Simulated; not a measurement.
A structure of PtSe2 on PtSe2 (PtSe2 octahedral (1T); facing atoms over hollows or bridges) off equilibrium:

```yaml
crystal:
  lattice:
    - [3.70673, 0.00000, 0.00000]
    - [-1.85337, 3.21013, 0.00000]
    - [0.00000, 0.00000, 26.54000]
  atoms:
    - { symbol: Se, position: [0.66667, 0.33333, 0.33911] }
    - { symbol: Pt, position: [0.00000, 0.00000, 0.38847] }
    - { symbol: Se, position: [0.33333, 0.66667, 0.43783] }
    - { symbol: Se, position: [0.66667, 0.33333, 0.56217] }
    - { symbol: Pt, position: [0.33333, 0.66667, 0.61153] }
    - { symbol: Se, position: [0.00000, 0.00000, 0.66089] }
```

All values below come from PBE+D3(BJ) (plane waves to 420 eV, PAW). Scalar-relativistic, without spin–orbit coupling. Its k-point mesh 9×9×1, Fermi–Dirac width 0.01 eV. A dipole correction is on.

Q: What forces act on the atoms (eV/Å, in the order given)?

A: 
| atom | Fx | Fy | Fz |
|---|---|---|---|
| Se1 | 0.000 | 0.000 | -0.181 |
| Pt2 | 0.000 | 0.000 | 0.104 |
| Se3 | 0.000 | 0.000 | 0.246 |
| Se4 | 0.000 | 0.000 | -0.265 |
| Pt5 | 0.000 | 0.000 | -0.078 |
| Se6 | 0.000 | 0.000 | 0.176 |
